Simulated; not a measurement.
**What tensor shear ε_xy = −1.25 % does to TaN**

Consider TaN in the rock salt structure (space group Fm-3m, No. 225; a = 4.416 Å; relaxed with 0.1 eV smearing). Axes: x, y, z lie along the cube axes.

It is then changed as follows: tensor shear ε_xy = −1.25 % (engineering shear γ = -0.0250), atoms relaxed at fixed cell.

All numbers come from DFT with PBE, PAW potentials and a 420 eV plane-wave cutoff, scalar-relativistic without spin-orbit coupling, earlier PAW set. k-mesh 23×23×23 (Γ-centred); smearing 0.1 eV (Fermi–Dirac).

```csv
quantity,base,changed,shift
volume per atom,10.77 Å³,10.77 Å³,0.00 Å³
space group,Fm-3m (No. 225),Immm (No. 71),–
energy relative to the base (free energy F),0 meV/atom,+1.4 meV/atom,+1.4 meV/atom
"pressure (mean of the normal stresses, compression positive)",0.0 GPa,0.1 GPa,+0.1 GPa
band gap,zero,zero,–
"stress (xx, yy, zz, yz, xz, xy; compression positive)",–,"(0.2, 0.2, -0.1, 0.0, 0.0, 1.6) GPa",–
```

The cells carry an imposed strain or load. No phonon test of stability was made. The final runs are not spin-polarised. This is not the structure that TaN has at room temperature and ambient pressure.
